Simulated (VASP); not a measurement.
BP: energy against the displacement of an atom

BP (zinc blende, F-43m, 11.552 Å³/atom and stress up to 0.01 GPa in the relaxed cell, cube axes along x, y and z) under a displacement u of the P atom at (1.130, 1.130, 1.130) Å, one of 2 in the cell, and of all its periodic images, along (1, 1, 1). PBEsol in VASP (plane waves, PAW), 600 eV, 12×12×12 Γ-centred mesh, Gaussian smearing 0.05 eV; the cell and the other atoms are held.

Here u stands for displacement and y for E less E0.

```csv
displacement (Å),E less E0 (meV/cell)
-0.180,?
-0.070,51.3
-0.040,16.2
-0.020,4.0
0.000,0.0
0.020,3.8
0.040,14.8
0.070,43.6
```

Problem. Using a parabola, estimate the missing y at u = -0.180 from the other rows, showing the fit.

Solution. Least squares gives y = 0.02 - 43.41·u + 9680.3·u². Residuals (row less fit): 0.81, -1.04, -0.76, -0.02, 0.78, 1.03, -0.81; standard error 1.08 (degrees of freedom: 4). Twice the quadratic coefficient is the force constant of this zone-centre displacement, 19.4 ± 0.4 eV/Å². At the withheld row, y = 0.02 - 43.41 × (-0.18) + 9680.3 × (-0.18)² = 321.48 meV/cell. The calculation gives 382.3 meV/cell, 60.82 meV/cell above the prediction (15.9 % of the range of y in the table). The row lies outside the fitted rows, so this is an extrapolation. From the scatter of the fitted rows alone, a prediction at this place has a standard error of 6.71 meV/cell, so the miss is 9.1 times that.

A polynomial of degree 3 through the 12 other runs of the series gives 380.9 there, so most of the miss is curvature that the fit leaves out. This level leaves no gap over 0.05 eV at displacement -0.180 Å. Rows are the converged runs of the series near zero and its far end, less any whose ions stayed unrelaxed beside relaxed ones; series whose fitted rows scatter by over a few per cent of the range, as at a crossing or softening among them, aren't shown in this form. Most that stay on the fit to the last digits aren't either.
